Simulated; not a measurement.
Some atoms of an NVE trajectory of NaCl (rock salt), cell Na32Cl32, begun in the crystal structure [in the run: it stayed crystalline; mean temperature 779 K (target 810 K); density 1.86 g/cm³, volume +16 % from the start crystal's]; time step 2.0 fs, velocity Verlet. Level of theory: PBE (plane waves, PAW). On the run's last frame a denser k-mesh moved the forces by 0.001 eV/Å rms, the static pressure by -0.01 GPa and the free energy by -1 meV/atom, which is about how far such values are converged in k-points alone.

```csv
atom,mass (u),x y z (Å),v (Å/fs),F (eV/Å)
Na4,22.990,2.41022 2.45303 0.58014,-0.001977 0.002140 0.001338,0.5389 0.0237 -0.5018
Na35,22.990,9.02782 0.05239 3.48807,0.003690 -0.007940 -0.002173,-0.0064 0.1499 0.5218
Cl39,35.450,5.85573 0.20135 3.54499,-0.002178 0.004239 0.003337,-0.0907 -0.4424 -0.1527
Na59,22.990,8.79950 5.84845 9.74849,-0.002677 -0.002769 0.009817,0.2697 -0.4956 -0.2072
```

Give their positions one step later.

x' = x + vΔt + FΔt²/(2m), with 1 eV/(Å·u) = 0.0096485 Å/fs².
```csv
atom,x' y' z' (Å)
Na4,2.40672 2.45733 0.58240
Na35,9.03519 0.03663 3.48416
Cl39,5.85132 0.20958 3.55158
Na59,8.79437 5.84249 9.76795
```
